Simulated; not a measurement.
**Migration barriers: interstitial C in silicon with all lengths changed by +1 %, neutral cell**

Defect: interstitial C in silicon with all lengths changed by +1 %, neutral cell. Level of theory: PBE, PAW (plane waves to 420 eV).

Settings: 64 host sites, the strained lattice (strain from the relaxed PBE one, atoms relaxed), a 2×2×2 k-point mesh shifted by half a step, smearing 0.01 eV, spin-restricted, no image-charge correction. Energies are static. The charge state is imposed; whether it is stable for some Fermi level was not computed. Sites that were not tried may lie lower.

Barriers: single points on a 3×3×3 k-point mesh shifted by half a step at the bands' geometries.

```tsv
Route	Start site over the lowest site run (eV)	Hop (Å)	Forward barrier (eV)	Backward barrier (eV)	Neighbours at the start	Neighbours at the saddle	Saddle order	Forward, on the band's own sampling (eV)
a concerted move, in which C travels most	0.00	1.44	0.57	0.57	Si at 1.75, 2 Si at 1.83 Å	2 Si at 1.88, Si at 2.06, Si at 2.08 Å	not checked, on a symmetry element	0.55
a concerted move, in which C travels most	0.00	1.55	1.04	1.04	Si at 1.75, 2 Si at 1.83 Å	Si at 1.77, Si at 1.85 Å	not checked, on a symmetry element	0.99
```

Paths come from CI-NEB runs. Of the routes that converged and passed our checks, the lowest saddle point lies 0.57 eV above the lowest of the sites run (a concerted move, in which C travels most); other sites and other routes may lie lower. A band can be held on a symmetry element, so unchecked saddle points there may be too high. A further band (a concerted move, in which C travels most, 2.12 Å) gave 1.00 eV forward on its own sampling, 1.00 eV above the lowest site run, but at one of its points a spin-polarised state lies 0.05 eV below the spin-restricted one, so it is not taken as a result.
